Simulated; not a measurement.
Base system: a 12-atom supercell of TiB₂ (space group P6/mmm, No. 191; a = 3.032 Å, c = 3.224 Å) at its relaxed geometry.

Computed with Kohn–Sham DFT with the PBE functional, run with PAW and 420 eV plane waves, scalar-relativistic without spin-orbit coupling, earlier PAW set.

For the base:

* **Pressure**: 0.0 GPa
* **Mean distance from the defect site to its nearest host atoms**: 1.75 Å

Modification: one B atom is replaced by C, atoms relaxed at fixed cell, starting from a slightly rattled geometry.

Estimate the effect on the pressure.

The pressure goes from zero to -5.2 GPa.

Estimate the effect on the mean distance from the defect site to its nearest host atoms.

The mean distance from the defect site to its nearest host atoms shrinks by 0.03 Å to 1.72 Å.

Estimate the effect on the largest displacement of a host atom from its site in the perfect cell.

The largest displacement of a host atom from its site in the perfect cell is 0.03 Å.

In so small a cell the defect repeats every few ångströms: this is an ordered compound, not a dilute defect. The final runs are not spin-polarised. The defect cell is not spin-polarised.
